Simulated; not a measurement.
# Response to strain in KNbO3

Take KNbO₃ (space group P4mm, No. 99; a = 3.969 Å, c = 4.067 Å) as the base. Axes: x, y, z lie along a, b, c of the conventional cell.

Strains are applied to the cell and any free atomic positions relax; under biaxial strain the out-of-plane vector relaxes too; under stress the whole cell relaxes.

Computed with PBEsol (plane waves to 420 eV, PAW, scalar-relativistic without spin-orbit coupling).

Notes on the quantities. energy relative to the base: free energy F.

```csv
case,energy relative to the base,shortest interatomic distance
base,0 meV/atom,1.860 Å
"biaxial strain −1.03 %, plane normal [001], relaxed out of plane",+3.2 meV/atom,1.848 Å
isotropic strain +0.93 %,+4.6 meV/atom,1.851 Å
"uniaxial stress, 8 GPa compression along z",+10 meV/atom,1.943 Å
```

Beyond what the load breaks, stability against distortions was not tested. This is not the structure that KNbO3 has at room temperature and ambient pressure.

The program is an electronic-structure code.
